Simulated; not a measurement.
## MoSe2, element substitutions

Take MoSe2 in the 2H-MoS2 type structure (space group P6_3/mmc, No. 194; layered, stacked along the Cartesian z axis) as the base.

```xyz
6
Lattice="3.2277 0.0000 0.0000 -1.6139 2.7953 0.0000 0.0000 0.0000 12.3469" Properties=species:S:1:pos:R:3 pbc="T T T"
Mo     0.0000     1.8635     3.0867
Mo     1.6139     0.9318     9.2602
Se     0.0000     1.8635     7.5896
Se     1.6139     0.9318     1.4162
Se     1.6139     0.9318     4.7572
Se     0.0000     1.8635    10.9307
```

Each row replaces one element on all its sites; cell and atoms are relaxed.

The values are results of PBEsol-D3(BJ) (plane waves to 420 eV, PAW, scalar-relativistic without spin-orbit coupling), not measurements.

```
case     band gap  lattice parameter a  c/a ratio
-------  --------  -------------------  ---------
base      0.54 eV              3.228 Å      3.825
Se → S    0.52 eV              3.109 Å      3.766
Mo → B       zero              3.176 Å      3.259
Se → Ge      zero              2.919 Å      4.433
```

Whether these cells are dynamically stable was not tested. As relaxed here, BSe2 and MoGe2 are hypothetical phases, not in the database extracts checked. The final runs are not spin-polarised. MoGe2 has a high density of states at the Fermi level and may be magnetic at this level.

The program is a first-principles code.
